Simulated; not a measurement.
# Response to strain in CaSe

Take CaSe in the rock salt structure (space group Fm-3m, No. 225; a = 5.958 Å) as the base. Axes: x, y, z lie along the cube axes.

Strains are applied to the cell and any free atomic positions relax; under biaxial strain the out-of-plane vector relaxes too.

Method: Kohn–Sham DFT with the PBE functional, run with PAW and 420 eV plane waves, no spin-orbit coupling.

Notes on the quantities. energy relative to the base: free energy F.

```json
[
 {"variant": "base", "gap character": "–", "energy relative to the base": "0 meV/atom", "band gap": "2.08 eV", "out-of-plane strain": "–"},
 {"variant": "biaxial strain −2.50 %, plane normal [001], relaxed out of plane", "gap character": "indirect, Γ → X", "energy relative to the base": "+13 meV/atom", "band gap": "1.98 eV", "out-of-plane strain": "+0.97 %"},
 {"variant": "biaxial strain −1.50 %, plane normal [001], relaxed out of plane", "gap character": "indirect, Γ → X", "energy relative to the base": "+4.6 meV/atom", "band gap": "2.02 eV", "out-of-plane strain": "+0.58 %"},
 {"variant": "biaxial strain −1.00 %, plane normal [001], relaxed out of plane", "gap character": "indirect, Γ → X", "energy relative to the base": "+2.0 meV/atom", "band gap": "2.04 eV", "out-of-plane strain": "+0.39 %"},
 {"variant": "biaxial strain −0.50 %, plane normal [001], relaxed out of plane", "gap character": "indirect, Γ → X", "energy relative to the base": "+0.5 meV/atom", "band gap": "2.06 eV", "out-of-plane strain": "+0.19 %"},
 {"variant": "biaxial strain +0.50 %, plane normal [001], relaxed out of plane", "gap character": "indirect, Γ → M", "energy relative to the base": "+0.5 meV/atom", "band gap": "2.10 eV", "out-of-plane strain": "-0.18 %"},
 {"variant": "biaxial strain +1.50 %, plane normal [001], relaxed out of plane", "gap character": "indirect, Γ → M", "energy relative to the base": "+4.1 meV/atom", "band gap": "2.13 eV", "out-of-plane strain": "-0.55 %"},
 {"variant": "biaxial strain +2.00 %, plane normal [001], relaxed out of plane", "gap character": "indirect, Γ → M", "energy relative to the base": "+7.1 meV/atom", "band gap": "2.14 eV", "out-of-plane strain": "-0.72 %"},
 {"variant": "biaxial strain +2.50 %, plane normal [001], relaxed out of plane", "gap character": "indirect, Γ → M", "energy relative to the base": "+11 meV/atom", "band gap": "2.16 eV", "out-of-plane strain": "-0.90 %"},
 {"variant": "biaxial strain +3.00 %, plane normal [001], relaxed out of plane", "gap character": "indirect, Γ → M", "energy relative to the base": "+15 meV/atom", "band gap": "2.17 eV", "out-of-plane strain": "-1.07 %"}
]
```

Whether these cells are dynamically stable was not tested. k-point labels follow each cell's own Brillouin zone.
